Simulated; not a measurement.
Start from SiC in the wurtzite structure (space group P6_3mc, No. 186; a = 3.0759 Å, c = 5.0477 Å).

It is then changed as follows: cell and atoms relaxed at a pressure of 1.5 GPa.

Levels (PAW): PBEsol (420 eV, without spin-orbit coupling); r2SCAN (500 eV, no SOC); HSE06 (420 eV, no SOC).

One geometry, relaxed with PBEsol, under each level:

| level | band gap | lowest conduction level above the VBM at special points | electron mass | pressure |
|---|---|---|---|---|
| PBEsol | 2.11 eV | K 2.11 eV; M 2.67 eV; L 3.19 eV; Γ 4.79 eV | 0.26 mₑ along c, 0.43 mₑ across (at K) | 1.49 GPa |
| r2SCAN | 2.64 eV | K 2.64 eV; M 3.23 eV; L 3.73 eV; Γ 5.42 eV | 0.26 mₑ along c, 0.43 mₑ across (at K) | 1.46 GPa |
| HSE06 | … | … | – | – |

Task: Give the withheld HSE06 results.

Result: 
- HSE06, band gap: 3.15 eV
- HSE06, lowest conduction level above the VBM at special points: K 3.15 eV; M 3.75 eV; L 4.29 eV; Γ 6.02 eV

Single points use the geometry relaxed with PBEsol. Their cutoffs differ, which shifts pressures a little. HSE06 gaps are upper bounds (no full band path). Load acts through the strain it causes; cell and atoms are relaxed under it. Masses are band curvatures over ±0.01 Å⁻¹ around the edge. No phonon test of stability was made.
